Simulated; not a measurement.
BaSnO$_{3}$ under load (space group R-3m), PBEsol with spin-orbit coupling, rigid bands. Condition of this run: uniaxial stress along [111] of 1 GPa (compression positive) (the target of the relaxation). Band gap 0.88 eV, N_c = 1.74e18 cm⁻³ and N_v = 2.86e20 cm⁻³ at 300 K, conductivity masses of 0.172 mₑ (electrons) and 1.92 mₑ (holes). Take k_BT = 0.02585 eV.

Task: A film of it is 8 nm thick. Estimate the confinement energies in an infinite well.

Result: ħ²π²/(2m t²) = 0.376 eV·nm²/(m/mₑ × t²) gives 34.2 meV for electrons and 3.06 meV for holes, so the gap would widen to about 0.92 eV. Finite barriers and nonparabolic bands lower this, and with several valleys or bands the heaviest mass along the normal sets the lowest level, not this average.

Task: Find the intrinsic carrier density and the intrinsic Fermi level.

Result: n_i = √(N_c N_v) exp(−E_g/2k_BT) = 2.23e19 × exp(−17.02) = 9.1e11 cm⁻³. The level lies (k_BT/2) ln(N_v/N_c) = 66 meV from mid-gap (positive towards the conduction band). Each 0.1 eV added to the gap lowers n_i by a factor of 6.9.

Task: What thermal injection velocity √(2k_BT/πm) limits a ballistic channel?

Result: 1.30e7 cm/s for electrons and 3.88e6 cm/s for holes, a ratio of √(m_h/m_e) = 3.34, for dilute carriers.

Rigid bands with the computed gap; masses take one relaxation time for all states.
